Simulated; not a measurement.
## Ti: response to strain

The parent structure is Ti in the hcp (Mg type) structure (space group P6_3/mmc, No. 194; a = 2.9395 Å, c = 4.6539 Å; relaxed with 0.1 eV smearing). Axes: x lies along a and z along c of the hexagonal cell.

Strains are applied to the cell and any free atomic positions relax; under biaxial strain the out-of-plane vector relaxes too.

Calculations: DFT with PBE, PAW potentials and a 420 eV plane-wave cutoff, scalar-relativistic without spin-orbit coupling, earlier PAW set.

Notes on the quantities. pressure: mean of the normal stresses, compression positive.

```csv
change,volume per atom,pressure,space group
base,17.41 Å³,0.0 GPa,P6_3/mmc (No. 194)
"biaxial strain −1.73 %, plane normal [001], relaxed out of plane",17.06 Å³,2.3 GPa,P6_3/mmc (No. 194)
"biaxial strain −1.23 %, plane normal [001], relaxed out of plane",?,?,P6_3/mmc (No. 194)
"biaxial strain +0.97 %, plane normal [001], relaxed out of plane",17.62 Å³,-1.2 GPa,P6_3/mmc (No. 194)
"biaxial strain +2.28 %, plane normal [001], relaxed out of plane",17.89 Å³,-2.7 GPa,P6_3/mmc (No. 194)
isotropic strain +2.37 %,18.68 Å³,-6.9 GPa,P6_3/mmc (No. 194)
isotropic strain +4.31 %,19.76 Å³,-11.1 GPa,P6_3/mmc (No. 194)
uniaxial strain ε_zz = +0.44 %,17.49 Å³,-0.5 GPa,P6_3/mmc (No. 194)
tensor shear ε_yz = −1.83 %,17.41 Å³,0.0 GPa,C2/m (No. 12)
tensor shear ε_xy = +2.68 %,17.40 Å³,0.1 GPa,P2_1/m (No. 11)
```

Q: What belongs in the blanks?

A: 
- biaxial strain −1.23 %, plane normal [001], relaxed out of plane, volume per atom: 17.16 Å³
- biaxial strain −1.23 %, plane normal [001], relaxed out of plane, pressure: 1.6 GPa

No phonon test of stability was made. All final runs are without spin polarisation.
